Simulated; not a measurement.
Data:

```xyz
5
Lattice="3.9295 -0.0648 -0.0057 -2.0209 3.4166 0.0137 -0.0088 0.0193 6.0949" Properties=species:S:1:pos:R:3 pbc="T T T"
La    -0.0155     2.2609     1.5105
La     1.9154     1.1101     4.5924
O      0.0000     0.0000     0.0000
O     -0.0324     2.2665     3.9405
O      1.9323     1.1046     2.1624
```

No spin polarisation.

Level of theory: PBEsol/PAW, no spin-orbit coupling. Γ-centred 10×10×6 mesh, Fermi–Dirac width 0.05 eV.

Q: Predict the smallest direct gap, stress, gap character and band gap.

A: The smallest direct gap is 3.92 eV and the stress (xx, yy, zz, yz, xz, xy; compression positive) is (-2.24, -1.33, -1.67, -0.59, 1.22, 1.48) GPa. The gap character comes out as indirect, k = (0.200, 0.300, -1/2) in the run's primitive reciprocal basis → Y. The band gap is 3.70 eV.

The cells carry an imposed strain or load. No phonon test of stability was made. The cell was made from La2O3 (space group P-3m1, No. 164) by this change: strain tensor (xx, yy, zz, yz, xz, xy) = (+0.60, +0.04, +0.91, +0.32, −0.15, −1.66) %.
